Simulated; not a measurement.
Starting geometry of a relaxation of a model of amorphous Si24O48 on polar orthorhombic HfO2 (001), as a machine-learned potential (CHGNet) left it. It is a model cell: composition and starting density were chosen by hand.

```xyz
192
Lattice="10.5877 0.0000 0.0000 0.0000 10.1382 0.0000 0.0000 0.0000 24.1662" Properties=species:S:1:pos:R:3 pbc="T T T"
Hf     2.8069     3.7430     1.6034
Hf     0.3175     1.4491     1.6090
Hf     2.8364     8.7928     1.5304
Hf     0.2571     6.4241     1.4837
Hf     8.1189     3.6815     1.5830
Hf     5.5681     1.3867     1.6476
Hf     8.1174     8.8123     1.6276
Hf     5.6166     6.4589     1.5791
Hf     5.1202     3.7233     4.1844
Hf     2.5029     1.3101     4.1001
Hf     5.1361     8.7642     4.1304
Hf     2.4624     6.3993     4.0393
Hf    10.4330     3.7198     4.1652
Hf     7.7842     1.3190     4.1257
Hf    10.4426     8.7764     4.1152
Hf     7.8044     6.3862     4.0632
Hf     2.8163     3.6938     6.6826
Hf     0.2058     1.3442     6.6771
Hf     2.8329     8.7555     6.6405
Hf     0.2116     6.4122     6.6520
Hf     8.1408     3.7125     6.6906
Hf     5.5123     1.3203     6.6752
Hf     8.1697     8.7785     6.6188
Hf     5.5060     6.4236     6.6083
Hf     5.2606     3.6911     9.1235
Hf     2.4673     1.2482     9.1567
Hf     5.1242     8.7617     9.1965
Hf     2.4353     6.4715     9.2687
Hf    10.3722     3.8007     9.3286
Hf     7.9075     1.3440     9.3423
Hf    10.3841     8.8313     9.2772
Hf     7.7885     6.4730     9.1069
Hf     2.8556     3.8811    11.1340
Hf     0.2485     1.3436    11.8128
Hf     2.7890     8.8303    11.9482
Hf     0.0738     6.5973    11.9062
Hf     8.0895     3.9161    11.9360
Hf     5.4748     1.2050    11.4166
Hf     8.0149     8.5248    11.8478
Hf     5.6306     6.3365    11.7631
O      1.2782     2.9316     0.2384
O      4.0710     2.4607     0.3281
O      1.2361     8.0339     0.2269
O      4.1147     7.6193     0.0891
O      6.5453     2.9203     0.3098
O      9.4002     2.4947     0.2565
O      6.5830     7.9940     0.3454
O      9.3501     7.6511     0.2081
O      4.6407     4.8285     0.7696
O      1.9776     0.3857     1.2458
O      4.6723     9.9071     0.7352
O      2.0030     5.4972     1.2509
O     10.0507     4.9233     0.2503
O      7.2794     0.4175     1.2988
O      9.9460     9.8924     0.9851
O      7.3101     5.4379     1.2424
O      1.4469     2.7688     2.8580
O      4.0943     2.3624     2.8780
O      1.4355     7.8173     2.7919
O      4.0989     7.4196     2.7764
O      6.7536     2.7584     2.8684
O      9.3948     2.3453     2.8720
O      6.7303     7.8136     2.8598
O      9.3944     7.4079     2.7971
O      3.3766     4.6942     3.4740
O      0.6764     0.4154     3.5630
O      3.3908     9.7470     3.4474
O      0.6571     5.4487     3.4699
O      8.7012     4.6856     3.4155
O      5.9557     0.4057     3.5697
O      8.6517     9.7298     3.5437
O      5.9619     5.4642     3.5228
O      1.2525     2.7153     5.4196
O      3.8775     2.3224     5.4165
O      1.2679     7.7807     5.3911
O      3.8990     7.3914     5.3882
O      6.5328     2.7132     5.4397
O      9.1779     2.3304     5.4679
O      6.5665     7.7773     5.3704
O      9.2084     7.3882     5.3706
O      4.5956     4.6928     6.0355
O      1.9838     0.3384     5.9925
O      4.6315     9.7387     6.0187
O      1.9599     5.4080     5.9614
O      9.8990     4.7033     5.9991
O      7.2678     0.3450     6.0031
O      9.9275     9.7643     5.9991
O      7.2707     5.3939     5.9433
O      1.4690     2.6882     7.9719
O      4.1585     2.3869     7.9021
O      1.4269     7.7920     7.9948
O      4.0732     7.3454     8.0379
O      6.8358     2.6317     7.9917
O      9.4477     2.3514     8.1027
O      6.7113     7.8211     7.8883
O      9.3740     7.4233     7.9336
O      3.2831     4.6619     8.6891
O      0.7197     0.3106     8.4821
O      3.3897     9.7627     8.4426
O      0.7081     5.4074     8.4961
O      8.6669     4.7203     8.5361
O      5.9925     0.3781     8.6940
O      8.6484     9.7939     8.5105
O      6.0678     5.3785     8.3911
O      1.2050     2.6882    10.5364
O      3.9291     2.2220    10.4013
O      1.1663     7.8804    10.6555
O      3.8305     7.3057    10.8595
O      6.5737     2.7394    10.5463
O      9.1319     2.4402    10.7511
O      6.4832     7.6941    10.3886
O      9.1159     7.4417    10.4439
O      4.6594     4.7162    10.8535
O      1.9664     0.3024    10.9454
O      4.4888     9.6580    11.0005
O      1.7317     5.4709    10.9529
O      9.7912     4.8541    11.1851
O      7.2404     0.2371    11.1550
O      9.8422     9.9440    11.0196
O      7.2619     5.4398    10.9465
Si     9.5733     6.6124    19.9794
Si     2.4407     7.8330    17.1063
Si     6.4031     9.4980    20.9768
Si    10.0006     3.9434    14.4412
Si     1.3544     1.0666    14.8645
Si     6.4190     1.1914    16.2178
Si     5.7160     3.1239    14.1695
Si     5.2789     4.4423    20.9244
Si     0.2150     3.9225    20.5118
Si     1.5291     6.3539    14.6186
Si     5.1369     3.5825    23.9725
Si     2.9060     3.7055    14.6067
Si     3.8904     9.5802    15.2295
Si    10.4376     8.8146    23.9968
Si     2.5453     3.0635    18.7651
Si     0.1500     8.8476    18.5473
Si    10.3448     3.0175    17.5960
Si     5.2506     1.7918    19.1926
Si     9.3301     0.4301    16.6072
Si     9.4556     9.2762    21.2082
Si     5.2585     8.7357    23.8831
Si     6.6451     6.5605    19.6739
Si    10.4849     3.5046    23.6845
Si     3.9774     5.6535    18.7688
O      5.0146     3.8847    22.4076
O      3.9654     5.2863    20.3841
O     10.4847     3.3217    22.0350
O      6.4756     5.5538    20.9674
O      8.1790     6.2736    19.1800
O      1.7205     7.2323    13.2289
O      5.2577     0.2339    15.6005
O      2.6738     5.2659    15.0085
O      6.3888     8.1163    20.1001
O      7.9634     9.9621    21.2663
O      2.9661     6.8010    18.2557
O      6.0067     1.6256    17.7538
O      3.7583     8.3093    16.2666
O      5.5486     6.1285    18.5131
O      0.2632     5.3855    14.0928
O     10.3732     9.7121    19.9129
O     10.5740     7.2656    18.8847
O      3.4411     4.2662    18.0798
O      4.4049     3.4098    15.1136
O      3.7791     9.1454    13.6587
O     10.4385     5.4862    20.7503
O      1.7445     2.6663    15.0731
O      9.4741     7.7738    12.9490
O      6.7370     2.5346    15.3164
O      7.7957     0.3161    16.1052
O     10.3401     9.5657    22.5565
O      1.3169     0.5004    13.3275
O      9.1931     7.6711    21.1604
O      3.6078     1.8444    19.0364
O      5.5690     9.2548    22.3756
O     10.4784     0.6839    15.4770
O      6.1517     4.3285    13.1377
O      9.9668     3.6407    19.0944
O      1.6645     9.0171    17.9528
O      9.4218     1.6872    17.6306
O      1.3580     2.6598    17.7212
O      1.7677     3.5135    20.1586
O      9.6467     9.1908    17.3978
O      2.8832     3.5756    12.9938
O     10.3466     2.7280    13.3603
O      8.5510     4.3622    13.8297
O      6.6096     7.5831    12.9327
O      1.3555     7.2247    15.9922
O      5.6908     3.1999    19.9324
O      5.6510     0.5412    20.1582
O      5.3721     1.8300    13.2106
O     10.0425     3.7658    16.1173
O      2.5917     0.3501    15.6269
```

These are PBE, scalar-relativistic without spin-orbit coupling (plane waves to 420 eV, PAW) values and carry that method's errors. Sampling: the zone centre alone; Fermi-Dirac width 0.05 eV; no spin polarisation. The cell may change along c alone.

Bonds are counted up to Hf-Hf 3.34 Å, Hf-O 2.62 Å, Hf-Si 2.89 Å, O-O 1.58 Å, O-Si 1.90 Å, Si-Si 2.60 Å. Two cations that share two anions don't count as bonded, nor two that share one unless they lie closer than Hf-Hf 3.25 Å, Hf-Si 2.81 Å, Si-Si 2.38 Å.

Problem. What does the relaxation do?

Solution. The energy falls by 5 meV/atom in 20 steps, and the largest force component goes from 0.44 to 0.014 eV/Å. The calculation finished and met its thresholds. The volume changes by -1.4 %, to 2556.5 Å³ (the energy change holds a step of up to some meV/atom where a fresh plane-wave basis is taken at the new cell). Stress components of up to 0.9 GPa stay. Mean coordination at one set of cut-offs (metal atoms count anions alone where O, N, F or Cl are present; crystal and film together): Hf 6.78 to 6.80, O 2.87 to 2.88, Si 4.00 to 4.00.

Problem. Which 6 atoms move most, and how (Å, apart from the cell's own change and a common shift)?

Solution. 
```json
[
 {"atom": "O176", "dx": "-0.46", "dy": "0.57", "dz": "0.55"},
 {"atom": "O190", "dx": "0.35", "dy": "0.45", "dz": "0.02"},
 {"atom": "Si127", "dx": "-0.09", "dy": "0.31", "dz": "0.25"},
 {"atom": "Hf40", "dx": "0.15", "dy": "-0.10", "dz": "0.34"},
 {"atom": "O168", "dx": "-0.07", "dy": "0.28", "dz": "0.25"},
 {"atom": "Hf37", "dx": "0.27", "dy": "-0.14", "dz": "-0.04"}
]
```
